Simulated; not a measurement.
Data:

```
K
1.0
   -2.62130     2.62130     2.64404
    2.62130    -2.62130     2.64404
    2.66678     2.66678    -2.64404
K
1
Direct
  0.00000   0.00000   0.00000
```

No spin polarisation.

Level of theory: Kohn–Sham DFT with the PBE functional, run with PAW and 420 eV plane waves, no spin-orbit coupling. k-mesh 18×18×18 (Γ-centred); smearing 0.1 eV (Fermi–Dirac).

Predict the band gap, stress and space group.

Band gap: zero
Stress (xx, yy, zz, yz, xz, xy; compression positive): (0.0, 0.0, 0.0, 0.0, 0.0, 0.0) GPa
Space group: Fmmm (No. 69)

The cells carry an imposed strain or load. Stability against distortions was not tested. The cell was made from K in the bcc (W type) structure (space group Im-3m, No. 229) by this change: tensor shear ε_xy = +0.86 %.
